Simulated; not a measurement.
Consider the following.

End structure of H on the 1x1 (111) surface of fcc Au (the real clean face reconstructs), one in a 2x2 cell, started at the site 'bridge Au-Au (span 2.9 Å)':

```
CELL_PARAMETERS angstrom
      5.87918     0.00000     0.00000
     -2.93959     5.09152     0.00000
      0.00000     0.00000    26.50000
ATOMIC_POSITIONS crystal
  Au 0.16667 0.33333 0.36414
  Au 0.16667 0.83333 0.36414
  Au 0.66667 0.33333 0.36414
  Au 0.66667 0.83333 0.36414
  Au 0.33333 0.16667 0.45529
  Au 0.33333 0.66667 0.45529
  Au 0.83333 0.16667 0.45529
  Au 0.83333 0.66667 0.45529
  Au 0.99759 0.99880 0.54444
  Au 0.99617 0.49809 0.54665
  Au 0.49571 0.99879 0.54438
  Au 0.49571 0.49692 0.54438
  Au 0.15503 0.33455 0.63896
  Au 0.15503 0.82048 0.63896
  Au 0.66921 0.33461 0.63899
  Au 0.65982 0.82991 0.63356
  H  0.32649 0.16325 0.66585
```

Model: 17-atom slab, 7.2 Å thick at the start under the adsorbate (thin: gaps and levels are the slab's own), 6x6x1 mesh, Fermi-Dirac 0.1 eV, dipole correction, single point; on the structure that PBE left under its start's symmetry; no spin, no spin-orbit, no U, no dispersion correction. At the end it is bonded to 3 Au. In PBE it is, or lies within 0.03 eV of, the lowest of the starts that converged; the order may differ at this level.

A negative adsorption energy means that the adsorbate is more stable on the surface than in its reference.

Problem. Estimate the adsorption energy against ½ H2(g) at the same level that r2SCAN, at the PBE geometry run with an electronic-structure code returns for this input.

Solution. 0.15 eV

Problem. Give the change of the work function at the level r2SCAN, at the PBE geometry.

Solution. -0.042 eV

Problem. What is the computed change of the step from the bottom to the top vacuum level, against the clean slab (r2SCAN, at the PBE geometry)?

Solution. -0.085 eV

Problem. Estimate the work function of the top face that r2SCAN, at the PBE geometry returns for this input.

Solution. 5.10 eV
